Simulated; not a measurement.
Cell and atoms of molten germanium oxide (Ge₁₈O₃₆): The frame is taken from the liquid, at a set temperature of 2300 K (mean kinetic temperature of the stretch 2103 K), run with the CHGNet potential and a short-range wall. O atoms were pushed apart under 1.9 Å during the dynamics, to hinder bonds among them. The volume is set by the preparation, not predicted. It is a model cell: composition and starting density were chosen by hand, and all elements were melted together. The stretch lasted under a few ps.

```
CELL_PARAMETERS angstrom
      9.14949     0.00000     0.00000
      0.00000     9.14949     0.00000
      0.00000     0.00000     9.14949
ATOMIC_POSITIONS crystal
  Ge 0.21483 0.84435 0.12488
  Ge 0.72099 0.97581 0.49233
  Ge 0.04399 0.19599 0.12358
  Ge 0.08521 0.59033 0.96534
  Ge 0.30746 0.11202 0.00832
  Ge 0.50006 0.38127 0.43757
  Ge 0.54854 0.43343 0.82058
  Ge 0.96439 0.69102 0.41072
  Ge 0.36090 0.75447 0.84229
  Ge 0.02081 0.50389 0.66430
  Ge 0.70273 0.91735 0.80628
  Ge 0.47300 0.06146 0.36642
  Ge 0.06278 0.17970 0.46172
  Ge 0.22487 0.87328 0.50245
  Ge 0.84152 0.39287 0.96328
  Ge 0.31619 0.58712 0.33000
  Ge 0.51902 0.12907 0.72807
  Ge 0.71309 0.52312 0.28661
  O  0.10750 0.03082 0.60597
  O  0.41442 0.24553 0.36160
  O  0.36289 0.13155 0.82867
  O  0.74994 0.69900 0.30247
  O  0.20542 0.25646 0.03892
  O  0.05399 0.33921 0.55943
  O  0.67979 0.41816 0.46659
  O  0.88884 0.58787 0.98060
  O  0.86545 0.08242 0.43970
  O  0.15875 0.53969 0.80395
  O  0.88190 0.21518 0.01427
  O  0.33940 0.78593 0.33585
  O  0.61401 0.15252 0.54865
  O  0.62555 0.95528 0.31965
  O  0.51122 0.34109 0.67996
  O  0.84495 0.41388 0.17728
  O  0.10140 0.53476 0.39743
  O  0.74961 0.84059 0.61472
  O  0.40231 0.04702 0.14546
  O  0.14405 0.20775 0.28721
  O  0.85984 0.40169 0.76533
  O  0.36052 0.00816 0.50655
  O  0.48671 0.51494 0.25296
  O  0.15315 0.78062 0.94582
  O  0.14717 0.01612 0.05989
  O  0.61524 0.39662 0.98346
  O  0.20513 0.55175 0.14142
  O  0.65928 0.09347 0.86969
  O  0.26597 0.77523 0.66289
  O  0.83858 0.80575 0.88729
  O  0.44455 0.59696 0.83378
  O  0.40317 0.83772 0.01671
  O  0.51494 0.89876 0.74180
  O  0.04520 0.84124 0.33717
  O  0.38443 0.53340 0.49921
  O  0.93437 0.66467 0.59725
```

Calculation: PBE, scalar-relativistic without spin-orbit coupling (plane waves to 420 eV, PAW). Sampling: the zone centre alone; Fermi-Dirac width 0.1 eV; no spin polarisation.

Question: What static pressure (without the ions' kinetic part) does the frame have on this sampling and cutoff?

Answer: 4.90 GPa

Question: What forces act on the atoms?

Answer: 
```csv
atom,Fx,Fy,Fz
Ge1,2.68,-1.87,0.38
Ge2,0.93,1.89,-1.46
Ge3,-0.21,-0.30,-0.99
Ge4,0.11,1.92,4.46
Ge5,2.60,-0.43,-2.25
Ge6,0.03,4.42,1.91
Ge7,-0.60,5.80,3.10
Ge8,-0.48,-3.03,-1.77
Ge9,-1.29,4.98,-1.73
Ge10,-1.10,-2.78,-0.14
Ge11,2.02,-3.66,0.77
Ge12,-0.38,0.44,-3.37
Ge13,-2.73,-3.21,3.16
Ge14,-0.93,1.02,1.92
Ge15,-2.70,2.12,0.66
Ge16,-2.59,0.10,-2.00
Ge17,1.62,-1.65,-0.70
Ge18,-0.99,-4.08,-0.82
O19,0.41,0.12,-3.03
O20,-1.64,-2.24,-1.62
O21,-1.88,0.80,0.09
O22,3.18,2.35,1.61
O23,-2.06,5.86,-1.05
O24,0.10,0.48,1.22
O25,2.23,1.33,-1.92
O26,2.12,-0.51,-0.06
O27,2.92,1.88,-1.11
O28,-0.18,-1.93,-2.81
O29,2.24,-2.86,0.50
O30,-1.80,0.38,-0.24
O31,-0.61,-3.01,0.58
O32,-0.27,0.25,0.71
O33,-1.78,-3.46,-3.60
O34,-1.74,0.72,1.78
O35,-0.03,2.81,-0.03
O36,-0.05,0.59,0.55
O37,2.92,-0.37,5.21
O38,-1.42,-0.41,1.68
O39,0.44,0.41,-0.06
O40,0.53,0.64,-0.02
O41,2.17,-1.04,-0.28
O42,-1.13,-2.14,-0.49
O43,-3.66,-1.06,0.63
O44,2.72,-0.59,1.23
O45,-0.49,1.63,-1.52
O46,0.22,1.71,-1.00
O47,-0.39,-0.73,0.27
O48,-1.71,2.04,-0.34
O49,2.57,-4.12,-0.33
O50,-1.28,-0.73,-0.28
O51,-0.69,-0.22,0.52
O52,1.89,1.89,-0.30
O53,0.05,-1.62,1.45
O54,0.10,-0.56,0.92
```
(forces in eV/Å)
